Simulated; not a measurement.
Consider this model of liquid or glassy (it is in mid-quench) germanium selenide (Ge36Se72). The frame is taken from the quench, at a set temperature of 585 K (mean kinetic temperature of the ramp that ends there 637 K), run with the CHGNet potential and a short-range wall. The volume is set by the preparation, not predicted. It is a model cell: composition and starting density were chosen by hand, and all elements were melted together. Levels lie close to the Fermi energy in this frame, and no moments were tried. The stretch lasted under a few ps.

```
CELL_PARAMETERS angstrom
     14.59554     0.00000     0.00000
      0.00000    14.59554     0.00000
      0.00000     0.00000    14.59554
ATOMIC_POSITIONS crystal
  Ge 0.33257 0.53669 0.67516
  Ge 0.35870 0.00844 0.07906
  Ge 0.63850 0.99167 0.66536
  Ge 0.05732 0.15191 0.16249
  Ge 0.33022 0.16176 0.28490
  Ge 0.78373 0.95544 0.13260
  Ge 0.46281 0.89751 0.29265
  Ge 0.97875 0.76127 0.85695
  Ge 0.75648 0.17261 0.00964
  Ge 0.79170 0.44266 0.91144
  Ge 0.09607 0.90335 0.56708
  Ge 0.38240 0.29435 0.74301
  Ge 0.53356 0.47149 0.17829
  Ge 0.75408 0.27333 0.45229
  Ge 0.80932 0.95921 0.85301
  Ge 0.49412 0.69431 0.66287
  Ge 0.01553 0.45309 0.89067
  Ge 0.59459 0.73923 0.15223
  Ge 0.74133 0.67875 0.57730
  Ge 0.20698 0.68531 0.02476
  Ge 0.68953 0.09259 0.45593
  Ge 0.63925 0.31490 0.76625
  Ge 0.91529 0.72829 0.39008
  Ge 0.44150 0.12775 0.54029
  Ge 0.22287 0.39691 0.25665
  Ge 0.99641 0.13220 0.65520
  Ge 0.05031 0.55666 0.38561
  Ge 0.29788 0.05813 0.89985
  Ge 0.33102 0.52102 0.06853
  Ge 0.84537 0.52641 0.74783
  Ge 0.92202 0.05770 0.40586
  Ge 0.26433 0.71743 0.50421
  Ge 0.10261 0.88122 0.05706
  Ge 0.44401 0.59572 0.39588
  Ge 0.13829 0.17657 0.81029
  Ge 0.66071 0.32022 0.23414
  Se 0.77624 0.15413 0.84299
  Se 0.20944 0.32015 0.41314
  Se 0.25760 0.45326 0.77758
  Se 0.24980 0.21244 0.94996
  Se 0.14138 0.17338 0.29492
  Se 0.89402 0.69345 0.64338
  Se 0.53867 0.31667 0.10690
  Se 0.34466 0.82283 0.64177
  Se 0.09260 0.26405 0.65667
  Se 0.36757 0.32701 0.33846
  Se 0.46223 0.84920 0.13942
  Se 0.16987 0.78568 0.89076
  Se 0.99886 0.64516 0.52252
  Se 0.44403 0.11975 0.17330
  Se 0.34540 0.60581 0.93984
  Se 0.71280 0.98752 0.32253
  Se 0.21390 0.98957 0.15380
  Se 0.73055 0.52028 0.61230
  Se 0.50086 0.22600 0.84419
  Se 0.42249 0.61330 0.18547
  Se 0.46432 0.02299 0.65113
  Se 0.46922 0.38351 0.60500
  Se 0.78079 0.49390 0.23153
  Se 0.94139 0.24550 0.04046
  Se 0.94914 0.82173 0.02745
  Se 0.13352 0.98149 0.92960
  Se 0.08856 0.87471 0.72387
  Se 0.97466 0.39594 0.38317
  Se 0.17527 0.77739 0.15737
  Se 0.54484 0.42804 0.33720
  Se 0.67984 0.55533 0.11530
  Se 0.94563 0.02950 0.21698
  Se 0.95863 0.87158 0.43799
  Se 0.94761 0.62215 0.25709
  Se 0.00302 0.09915 0.83416
  Se 0.25884 0.37688 0.09786
  Se 0.63623 0.76872 0.67928
  Se 0.99398 0.31382 0.17663
  Se 0.83427 0.36223 0.76500
  Se 0.86205 0.40119 0.49149
  Se 0.81228 0.15094 0.54934
  Se 0.08646 0.06653 0.52700
  Se 0.20609 0.54653 0.31762
  Se 0.21544 0.05196 0.74264
  Se 0.86472 0.03353 0.99385
  Se 0.64875 0.95600 0.85729
  Se 0.64205 0.14441 0.72894
  Se 0.71237 0.81646 0.05316
  Se 0.29285 0.55434 0.50800
  Se 0.91555 0.50821 0.00301
  Se 0.63397 0.06159 0.99683
  Se 0.09850 0.57854 0.99251
  Se 0.64820 0.93758 0.51088
  Se 0.34891 0.75327 0.35918
  Se 0.71163 0.35993 0.01987
  Se 0.14692 0.35485 0.90685
  Se 0.81991 0.80082 0.79745
  Se 0.62486 0.32268 0.59123
  Se 0.31222 0.19569 0.62802
  Se 0.03233 0.54258 0.75803
  Se 0.13022 0.78950 0.44650
  Se 0.35345 0.06335 0.40997
  Se 0.58213 0.76967 0.31752
  Se 0.78899 0.22298 0.30407
  Se 0.27908 0.68217 0.72125
  Se 0.38743 0.92844 0.91971
  Se 0.55751 0.61917 0.52379
  Se 0.74062 0.58378 0.84640
  Se 0.75779 0.69253 0.38602
  Se 0.65070 0.05953 0.18003
  Se 0.55120 0.17786 0.41975
  Se 0.48912 0.54070 0.74574
```

Method: PBE, scalar-relativistic without spin-orbit coupling, PAW (unnamed code default set, large-core Se) (plane waves to 420 eV). Sampling: the zone centre alone; Fermi-Dirac width 0.05 eV; no spin polarisation. One k-point is coarse where levels lie close to the Fermi energy, as here: forces can move by some tenths of an eV/Å on a denser mesh.

Problem. What static pressure (without the ions' kinetic part) does the frame have on this sampling and cutoff?

Solution. 1.68 GPa

Problem. Predict the force on each atom.

Solution. 
| atom | Fx | Fy | Fz |
|---|---|---|---|
| Ge1 | 1.57 | 0.81 | -0.89 |
| Ge2 | 0.34 | -1.10 | 0.29 |
| Ge3 | -0.38 | -1.26 | 0.37 |
| Ge4 | -1.22 | -0.11 | -1.09 |
| Ge5 | -0.95 | 0.64 | -0.13 |
| Ge6 | 0.15 | 0.00 | -0.04 |
| Ge7 | 0.25 | -0.36 | 0.95 |
| Ge8 | 0.30 | -0.22 | 0.53 |
| Ge9 | 0.18 | 0.26 | -0.03 |
| Ge10 | 0.25 | -0.35 | 0.24 |
| Ge11 | -0.41 | -0.23 | 0.27 |
| Ge12 | 0.48 | 0.72 | 0.03 |
| Ge13 | -0.08 | 0.64 | -0.09 |
| Ge14 | 0.01 | 1.65 | 0.22 |
| Ge15 | 0.44 | 0.35 | -0.39 |
| Ge16 | -0.11 | -0.61 | -0.32 |
| Ge17 | 0.94 | -0.17 | -0.04 |
| Ge18 | 0.43 | 0.17 | -0.06 |
| Ge19 | -0.40 | 0.19 | -1.02 |
| Ge20 | 0.48 | 0.53 | -0.83 |
| Ge21 | -0.77 | -1.80 | -0.75 |
| Ge22 | -0.16 | 0.57 | 0.19 |
| Ge23 | -0.70 | -1.89 | -0.51 |
| Ge24 | -0.51 | 0.95 | -1.28 |
| Ge25 | -0.50 | -0.38 | 1.09 |
| Ge26 | -0.84 | 0.31 | 0.28 |
| Ge27 | -0.78 | -0.89 | -1.16 |
| Ge28 | -0.79 | -0.02 | -0.87 |
| Ge29 | 0.35 | 0.03 | 1.08 |
| Ge30 | 1.41 | 0.16 | -2.93 |
| Ge31 | 0.03 | -0.41 | -0.92 |
| Ge32 | 1.45 | 1.08 | 0.02 |
| Ge33 | -0.21 | -0.24 | -0.37 |
| Ge34 | -0.03 | 0.37 | -0.17 |
| Ge35 | 0.47 | 2.31 | -0.31 |
| Ge36 | 0.27 | 0.85 | 0.30 |
| Se37 | 0.72 | 0.21 | -1.49 |
| Se38 | 0.06 | -0.39 | -0.19 |
| Se39 | -1.24 | -1.34 | 0.53 |
| Se40 | -0.08 | -0.68 | -0.02 |
| Se41 | 1.43 | 0.01 | 1.18 |
| Se42 | -0.15 | 0.70 | 0.59 |
| Se43 | -0.46 | 0.25 | 0.21 |
| Se44 | -0.32 | -1.48 | -0.44 |
| Se45 | 0.22 | -0.03 | 0.48 |
| Se46 | -0.38 | -0.11 | 0.50 |
| Se47 | -0.89 | 0.52 | -1.24 |
| Se48 | 0.53 | 0.51 | 1.02 |
| Se49 | -0.23 | -0.38 | 0.13 |
| Se50 | 0.33 | 0.17 | -0.29 |
| Se51 | 0.15 | 0.48 | -0.62 |
| Se52 | -0.08 | 0.43 | 0.72 |
| Se53 | -0.07 | 0.73 | 0.51 |
| Se54 | 0.13 | -0.13 | 0.09 |
| Se55 | -0.58 | 0.36 | -0.41 |
| Se56 | -0.26 | -1.22 | -0.42 |
| Se57 | 0.37 | -1.11 | 1.27 |
| Se58 | 0.38 | -0.60 | 0.66 |
| Se59 | -0.84 | 0.02 | -0.86 |
| Se60 | 0.31 | -0.07 | -0.23 |
| Se61 | 0.06 | 0.11 | -0.40 |
| Se62 | 0.02 | -0.10 | -0.79 |
| Se63 | -0.35 | -0.11 | -0.64 |
| Se64 | 1.28 | -0.16 | -0.71 |
| Se65 | 0.64 | -0.82 | 0.44 |
| Se66 | 0.65 | -0.05 | -0.34 |
| Se67 | 0.04 | -0.27 | 1.11 |
| Se68 | 0.10 | 0.05 | 0.43 |
| Se69 | -0.28 | 1.93 | 0.18 |
| Se70 | 0.66 | 0.56 | 0.96 |
| Se71 | -1.08 | -0.32 | 0.05 |
| Se72 | 0.34 | 0.27 | -0.90 |
| Se73 | 1.07 | 0.62 | 0.29 |
| Se74 | -0.10 | 0.01 | 0.08 |
| Se75 | 0.46 | -0.26 | 0.80 |
| Se76 | -0.31 | 0.44 | 0.73 |
| Se77 | 0.73 | -0.31 | 0.67 |
| Se78 | 0.29 | -0.52 | -0.42 |
| Se79 | 0.04 | 0.65 | -0.61 |
| Se80 | 1.21 | -0.55 | 0.16 |
| Se81 | 0.29 | -0.61 | 0.67 |
| Se82 | -1.30 | 0.09 | 0.38 |
| Se83 | 0.48 | 0.38 | 1.15 |
| Se84 | 0.08 | -0.15 | 0.57 |
| Se85 | 0.30 | -0.44 | 0.30 |
| Se86 | -0.05 | -0.23 | 0.30 |
| Se87 | -1.39 | -0.47 | -0.54 |
| Se88 | -0.93 | -0.51 | 0.67 |
| Se89 | 0.64 | 0.36 | -0.56 |
| Se90 | 0.08 | -0.39 | 0.31 |
| Se91 | -0.70 | -0.58 | 0.09 |
| Se92 | -0.38 | -0.27 | -0.23 |
| Se93 | 0.17 | 0.18 | 0.03 |
| Se94 | -0.93 | 0.27 | -0.07 |
| Se95 | -0.08 | 0.02 | -0.75 |
| Se96 | -1.09 | 0.10 | -0.39 |
| Se97 | 0.61 | 0.48 | -0.09 |
| Se98 | -0.51 | -0.75 | 0.74 |
| Se99 | 0.10 | -0.10 | -0.18 |
| Se100 | 0.57 | -0.37 | -0.39 |
| Se101 | -0.79 | 1.17 | 0.65 |
| Se102 | 0.43 | 0.08 | 0.28 |
| Se103 | -0.70 | -0.08 | -0.31 |
| Se104 | -1.23 | 0.97 | 1.36 |
| Se105 | 0.21 | 0.22 | 1.66 |
| Se106 | 0.55 | -0.51 | 0.07 |
| Se107 | 0.33 | 0.08 | 0.33 |
| Se108 | -0.30 | 0.49 | -0.51 |
(forces in eV/Å)
